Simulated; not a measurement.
The structure below was relaxed with PBE, no spin-orbit coupling.

Space group Immm (No. 71); a = 3.6571 Å, b = 5.2447 Å, c = 11.2432 Å, α = β = γ = 90.00°

| atom | site | symmetry | x | y | z |
|---|---|---|---|---|---|
| As | 2a | mmm | 0.0000 | 0.0000 | 0.0000 |
| P | 4i | mm2 | 0.0000 | 0.0000 | 0.3353 |
| Ga | 2d | mmm | 0.0000 | 0.5000 | 0.0000 |
| Ga | 4j | mm2 | 0.5000 | 0.0000 | 0.1791 |

Problem. Write out a cell with all atoms.

Solution. 
```
Ga3AsP2
1.0
    3.65708     0.00000     0.00000
    0.00000     5.24474     0.00000
    0.00000     0.00000    11.24318
As P Ga
2 4 6
Direct
  0.00000   0.00000   0.00000
  0.50000   0.50000   0.50000
  0.00000   0.00000   0.66474
  0.50000   0.50000   0.83526
  0.50000   0.50000   0.16474
  0.00000   0.00000   0.33526
  0.00000   0.50000   0.00000
  0.00000   0.50000   0.67913
  0.50000   0.00000   0.82087
  0.50000   0.00000   0.50000
  0.50000   0.00000   0.17913
  0.00000   0.50000   0.32087
```
This is the conventional cell.

These are small ordered cells, not random alloys; other orderings at the same x differ. No phonon test of stability was made. All final runs are without spin polarisation. The cell is hypothetical: it was made from GaAs in the rock-salt structure (Fm-3m), not the zinc-blende structure that GaAs and GaP have at ambient pressure, by this change: x(P) = 0.667, 6 atoms, Immm.
